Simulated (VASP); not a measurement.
**NaI: energy against strain**

NaI (rock salt, Fm-3m, 32.707 Å³/atom and stress up to 0.07 GPa in the relaxed cell, cube axes along x, y and z) under a strain ε along a cube axis (axis z), the other axes held. PBEsol in VASP (plane waves, PAW), 480 eV, 8×8×8 Γ-centred mesh, Gaussian smearing 0.05 eV; ions are relaxed, or left where forces stay under 0.02 eV/Å, within the symmetry of each cell.

Here s stands for strain and y for E less E0.

| strain (%) | E less E0 (meV/atom) |
|---|---|
| -1.50 | 1.21 |
| -1.00 | 0.60 |
| -0.50 | 0.20 |
| 0.00 | 0.00 |
| 0.50 | -0.01 |
| 1.00 | 0.15 |
| 1.50 | 0.49 |
| 3.00 | ? |

Q: Using a parabola, estimate the missing y at s = 3.00 from the other rows, showing the fit.

A: Least squares gives y = 0.000 - 0.2336·s + 0.3776·s². Residuals (row less fit): 0.010, -0.011, -0.011, 0.000, 0.012, 0.006, -0.009; standard error 0.013 (degrees of freedom: 4). Twice the quadratic coefficient over the volume, 2 × 0.3776 meV × 10⁴ × 0.1602 / 32.707 Å³, is the elastic constant C11 = 37.0 ± 0.5 GPa (± standard error of the fit, which holds the terms cut off). At the withheld row, y = 0.000 - 0.2336 × 3.0 + 0.3776 × 3.0² = 2.698 meV/atom. The calculation gives 2.36 meV/atom, 0.338 meV/atom below the prediction (14.3 % of the range of y in the table). The row lies outside the fitted rows, so this is an extrapolation. From the scatter of the fitted rows alone, a prediction at this place has a standard error of 0.048 meV/atom, so the miss is 7.0 times that.

A polynomial of degree 3 through the 12 other runs of the series gives 2.34 there, so most of the miss is curvature that the fit leaves out. Spin-orbit coupling is left out, which can shift these values for the heavy elements here. Rows are the converged runs of the series near zero and its far end, less any whose ions stayed unrelaxed beside relaxed ones; series whose fitted rows scatter by over a few per cent of the range, as at a crossing or softening among them, aren't shown in this form. Most that stay on the fit to the last digits aren't either.
